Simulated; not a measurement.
A 65-atom cell of O interstitial started at a bond centre in germanium, charge 0, off equilibrium (a step of a relaxation). Method: PBE, PAW (plane waves to 420 eV). 2×2×2 shifted k-points, no spin polarisation. The relaxation began from host sites, with small random moves. Other starts of this defect can end lower.

```
65
Lattice="11.520 0.000 0.000 0.000 11.520 0.000 0.000 0.000 11.520" Properties=species:S:1:pos:R:3 pbc="T T T"
Ge    -0.239    -0.306    -0.236
Ge     0.013     2.954     2.930
Ge     1.731     1.651     1.729
Ge     1.458     4.363     4.350
Ge     3.049     0.062     3.041
Ge     2.924     2.937    -0.007
Ge     4.448     1.491     4.442
Ge     4.339     4.348     1.451
Ge     0.004     0.011     5.754
Ge     0.012     2.889     8.635
Ge     1.445     1.453     7.191
Ge     1.440     4.337    10.082
Ge     2.861     0.002     8.633
Ge     2.902     2.912     5.787
Ge     4.309     1.435    10.085
Ge     4.336     4.346     7.226
Ge    -0.003     5.776    -0.007
Ge     0.000     8.684     2.841
Ge     1.435     7.216     1.433
Ge     1.448    10.126     4.293
Ge     2.884     5.787     2.881
Ge     2.852     8.681     0.003
Ge     4.323     7.222     4.322
Ge     4.304    10.126     1.450
Ge     0.003     5.770     5.753
Ge    -0.028     8.563     8.552
Ge     1.453     7.175     7.161
Ge     1.409     9.979     9.950
Ge     2.884     5.782     8.653
Ge     2.864     8.661     5.740
Ge     4.312     7.228    10.104
Ge     4.311    10.089     7.195
Ge     5.762     0.009    -0.001
Ge     5.790     2.911     2.896
Ge     7.197     1.452     1.440
Ge     7.228     4.344     4.331
Ge     8.644     0.001     2.851
Ge     8.645     2.888     0.011
Ge    10.096     1.439     4.297
Ge    10.091     4.337     1.441
Ge     5.827    -0.009     5.818
Ge     5.759     2.867     8.645
Ge     7.235     1.441     7.226
Ge     7.193     4.312    10.084
Ge     8.647    -0.001     8.644
Ge     8.654     2.869     5.750
Ge    10.065     1.461    10.059
Ge    10.089     4.317     7.186
Ge     5.748     5.756    -0.002
Ge     5.745     8.656     2.863
Ge     7.155     7.161     1.450
Ge     7.204    10.088     4.303
Ge     8.657     5.780     2.883
Ge     8.538     8.547    -0.035
Ge    10.108     7.231     4.305
Ge     9.937     9.963     1.392
Ge     5.762     5.774     5.758
Ge     5.742     8.641     8.629
Ge     7.199     7.208     7.194
Ge     7.179    10.077    10.065
Ge     8.623     5.737     8.619
Ge     8.636     8.643     5.739
Ge    10.056     7.174    10.053
Ge    10.072    10.082     7.177
O      0.875     0.205     1.089
```

### Question
Which atoms (counted from 1) feel the largest forces, and how much energy is released by the end of this relaxation?

### Answer

```tsv
atom	Fx	Fy	Fz	size (eV/Å)
Ge1	0.12	0.17	0.18	0.27
Ge3	-0.20	-0.06	-0.14	0.25
```
Relaxation lowers the energy by 0.010 eV.
